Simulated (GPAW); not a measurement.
# Several settings converged on a (001) slab of PbI2 (cut from a parent of space group no. 164; 3 atoms in the cell)

```
CELL_PARAMETERS angstrom
      4.58280     0.00000     0.00000
     -2.29140     3.96882     0.00000
      0.00000     0.00000    17.76000
ATOMIC_POSITIONS crystal
  Pb 0.00000 0.00000 0.50000
  I  0.33333 0.66667 0.60586
  I  0.66667 0.33333 0.39414
```

Base method: PBE, LCAO dzp, GPAW PAW datasets PBE (gpaw-data 1.0.1) run with GPAW 25.7.0.

Base settings: mode = lcao; h = 0.18 Å; basis = dzp; xc = PBE; kpts = 3 3 1; mesh shift (steps) = 0 0 0; occupations.name = fermi-dirac; occupations.width = 0.01 eV; convergence.density = 1e-05 e/electron; convergence.energy = 1e-05 eV/electron.

**The vacuum**

The mesh stays at the base's, so the ladder's end is converged at best in this setting alone.

Only quantities that move along the ladder and can be compared are tabulated; forces are left out, as grid noise moves with the cell.

| vacuum between outermost atoms (Å) | free energy less the last step's (meV/atom) | gap on the mesh (eV) |
|---|---|---|
| 3.0 | -38.03 | 2.844 |
| 4.0 | -28.58 | 2.970 |
| 5.0 | -4.44 | 2.793 |
| 6.0 | -0.53 | 2.752 |
| 7.0 | 0.00 | 2.750 |
| 8.0 | 0.39 | 2.750 |
| 10.0 | 0.04 | 2.750 |
| 12.0 | -0.01 | 2.750 |
| 14.0 | -0.15 | 2.750 |
| 17.0 | -0.01 | 2.750 |
| 20.0 | 0.00 | 2.750 |
| 25.0 | 0.00 | 2.750 |
| 30.0 | 0.00 | 2.750 |

Smallest vacuum between outermost atoms (Å) that holds the gap on the mesh within 0.02 eV of the last step, with all finer ones: 6.0; the step before is off by 0.043 eV.

Smallest vacuum between outermost atoms (Å) that holds the free energy within 2 meV/atom of the last step, with all finer ones: 6.0; the step before is off by 4.4 meV/atom.

**The k-point mesh**

Only quantities that move along the ladder and can be compared are tabulated.

| kpts | free energy less the last step's (meV/atom) | largest difference of a force vector from the last step's (eV/Å) |
|---|---|---|
| 2 2 1 | 86.31 | 0.163 |
| 3 3 1 | 7.61 | 0.016 |
| 4 4 1 | 2.88 | 0.000 |
| 5 5 1 | 0.88 | 0.001 |
| 6 6 1 | 0.25 | 0.000 |
| 7 7 1 | 0.07 | 0.000 |
| 8 8 1 | 0.02 | 0.000 |
| 10 10 1 | 0.00 | 0.000 |
| 11 11 1 | 0.00 | 0.000 |
| 13 13 1 | 0.00 | 0.000 |
| 16 16 1 | 0.00 | 0.000 |

Coarsest kpts that holds the forces within 0.01 eV/Å of the last step, with all finer ones: 4 4 1; the step before is off by 0.016 eV/Å.

Coarsest kpts that holds the free energy within 0.5 meV/atom of the last step, with all finer ones: 6 6 1; the step before is off by 0.88 meV/atom.

**The real-space grid spacing**

The mesh stays at the base's, so the ladder's end is converged at best in this setting alone.

Only quantities that move along the ladder and can be compared are tabulated.

| h | free energy less the last step's (meV/atom) | largest difference of a force vector from the last step's (eV/Å) |
|---|---|---|
| 0.255 Å | 94.41 | 0.014 |
| 0.232 Å | 84.98 | 0.009 |
| 0.215 Å | 27.82 | 0.006 |
| 0.195 Å | 24.89 | 0.010 |
| 0.18 Å | 8.59 | 0.008 |
| 0.164 Å | 7.76 | 0.010 |
| 0.147 Å | 2.45 | 0.004 |
| 0.127 Å | 0.00 | 0.000 |

Coarsest h that holds the free energy within 5 meV/atom of the last step, with all finer ones: 0.147 Å; the step before is off by 7.8 meV/atom.

Coarsest h that holds the forces within 0.005 eV/Å: not settled: the last two steps still differ by 0.004 eV/Å, over half the tolerance, so the ladder does not show it.

Two neighbours can agree and both be off: 0.18 Å and 0.164 Å differ by 0.83 meV/atom in the free energy, yet lie 8.59 and 7.76 meV/atom from the last step.

On the base run: the starting cell has typed, rounded lattice constants, without a prior relaxation at this level. The slab is cut from that crystal, and its faces are unrelaxed. Its lattice was rescaled by up to half a per cent. Spin-orbit coupling is off. Spin polarisation is off, though cut faces can carry moments; a gap of a slab can lie between surface states. Values carry the incompleteness of an atom-centred basis. Another mesh or the band path of this cell gives a smaller gap, so this value is not converged in the mesh.
